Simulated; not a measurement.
Point defects in Rh

Start from an 8-atom supercell of Rh in the fcc (Cu type) structure (space group Fm-3m, No. 225; a = 3.830 Å) at its relaxed geometry.

One neutral defect a cell, atoms relaxed at fixed cell.

Calculations: PBE (plane waves to 420 eV, PAW, spin-orbit coupling left out).

| variant | pressure | largest displacement of a host atom from its site in the perfect cell |
|---|---|---|
| perfect supercell | 0.1 GPa | – |
| Rh vacancy, symmetric start | -8.7 GPa | 0.00 Å |
| Ge on a Rh site | 0.8 GPa | 0.00 Å |
| Rh interstitial (started 1.92 Å from the nearest host atom), symmetric start | 87.8 GPa | 0.24 Å |
| Li interstitial (started 1.92 Å from the nearest host atom), symmetric start | 25.6 GPa | 0.12 Å |
| Rh interstitial (started 1.63 Å from the nearest host atom) | 87.9 GPa | 0.48 Å |

The cell is small, so the values are those of an ordered compound at a high defect concentration; dilute-limit values will differ. Defects with a symmetric start kept the site's symmetry and may sit on a saddle; the others started slightly shaken. All final runs are without spin polarisation. An odd electron count without spin: Rh7Ge and LiRh8. Rh lies near a magnetic instability that expansion can trigger; it was not tested.

The program is an electronic-structure code.
